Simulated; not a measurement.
Take BaS in the rock salt structure (space group Fm-3m, No. 225; a = 6.331 Å) as the base.

Structures relaxed with PBEsol (PAW, no spin-orbit coupling).

Base:

Simulated powder pattern, Cu Kα1, λ = 1.54056 Å (kinematic, ideal powder, no thermal factors, no anomalous dispersion; the 10 strongest lines at most, above 2 %, up to 2θ = 90°):

```csv
2θ (°),I/Imax (%),hkl
24.33,65,(111)
28.16,100,(200)
40.25,74,(220)
47.59,34,(311)
49.85,26,(222)
58.24,12,(400)
64.05,14,(331)
65.92,33,(420)
73.17,25,(422)
78.42,11,(333)
```

After one change:

Simulated powder pattern, Cu Kα1, λ = 1.54056 Å (kinematic, ideal powder, no thermal factors, no anomalous dispersion; the 10 strongest lines at most, above 2 %, up to 2θ = 90°):

| 2θ (°) | I/Imax (%) |
|---|---|
| 24.08 | 65 |
| 27.88 | 100 |
| 39.84 | 75 |
| 47.09 | 34 |
| 49.32 | 26 |
| 57.61 | 12 |
| 63.34 | 14 |
| 65.19 | 34 |
| 72.33 | 25 |
| 77.50 | 11 |

Name the change that was made.
(A) isotropic strain −2.50 %
(B) isotropic strain −1.00 %
(C) isotropic strain +1.00 %
(D) isotropic strain +0.50 %

C, isotropic strain +1.00 %. Its volume per atom is 32.69 Å³ against 31.73 Å³, and its space group is Fm-3m (No. 225).

No phonon test of stability was made.
